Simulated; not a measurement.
(Hf,W)N: HfWN$_{2}$

A 16-atom cell of (Hf,W)N started in the rock salt structure, site fractions Hf 0.500, W 0.500, short-range order 0.00 in the first shell of the mixed sites (0 is random, a negative value favours unlike neighbours), space group R-3m at the end, an ordered arrangement that its symmetry holds.

The mixing enthalpy is taken against the end members in the rock salt type (which need not be the stable form of WN), relaxed in the same cell and mesh, with WN held in the symmetric form, which may not be a minimum.

All values below come from PBE (plane waves to 420 eV, PAW). Spin–orbit coupling is left out; with elements this heavy it can move edges by tenths of an eV. Its k-point mesh 5×5×5, Fermi–Dirac width 0.05 eV.

The volume per atom is 10.95 Å³. The Hf–N bonds is 2.227 Å on average, from 2.227 to 2.227 (24). The N–W bonds comes out as 2.215 Å on average, from 2.215 to 2.215 (24), the mixing enthalpy per site of the mixed sublattice comes out as -131 meV and the departure of the mean lattice parameter from Vegard's line is -0.2 %.

```
CELL_PARAMETERS angstrom
      0.03372     4.42467     4.42467
      4.45839     0.00000     4.45839
      4.45839     4.45839     0.00000
ATOMIC_POSITIONS crystal
  Hf 0.00000 0.00000 0.00000
  Hf 0.00000 0.00000 0.50000
  Hf 0.00000 0.50000 0.00000
  Hf 0.00000 0.50000 0.50000
  W  0.50000 0.00000 0.00000
  W  0.50000 0.00000 0.50000
  W  0.50000 0.50000 0.00000
  W  0.50000 0.50000 0.50000
  N  0.25208 0.24931 0.24931
  N  0.25208 0.24931 0.74931
  N  0.25208 0.74931 0.24931
  N  0.25208 0.74931 0.74931
  N  0.74792 0.25069 0.25069
  N  0.74792 0.25069 0.75069
  N  0.74792 0.75069 0.25069
  N  0.74792 0.75069 0.75069
```
